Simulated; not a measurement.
ZnS in the zinc blende type, held in plane at the (110) lattices named and relaxed along the normal. Left out are strains over 5 % and unequal in-plane strains.

Levels used, each named beside its values: PBE (plane waves to 420 eV, PAW); r2SCAN (plane waves to 500 eV, PAW); PBE with spin-orbit coupling (plane waves to 420 eV, PAW); HSE06 (plane waves to 420 eV, PAW); HSE06 with spin-orbit coupling (plane waves to 420 eV, PAW). Geometries and values that name no level are of the first. Values not marked SOC have no spin–orbit coupling. HSE06 ran on meshes of its own (6×4×5, 5×4×5, 5×3×4, 4×3×5); its edges and gaps are taken over the mesh and over extra points off it, mostly where PBE has its edges.

| in-plane lattice of | in-plane strain (%) | strain along the normal (%) |
|---|---|---|
| BeSe | -4.880 | 4.01 |
| Si -3 % | -2.500 | 1.96 |
| Si -2 % | -1.490 | 1.16 |
| Si -1 % | -0.4900 | 0.37 |
| Si | 0.5200 | -0.33 |
| GaP | 1.160 | -0.75 |
| AlP | 1.190 | -0.79 |
| Si +1 % | 1.520 | -0.97 |
| Si +2 % | 2.530 | -1.58 |
| Si +3 % | 3.530 | -2.14 |
| BeTe | 4.050 | withheld |
| MgS | 4.680 | -2.74 |

Q: Fit y = a + b x to the rows shown by least squares, with x the second column and y the third, and predict the withheld row.

A: The fit gives a = 0.206 and b = -0.705, with a root-mean-square miss of 0.191 on the rows shown. At x = 4.050 it predicts -2.65; the run gives -2.43, a miss of -0.22.
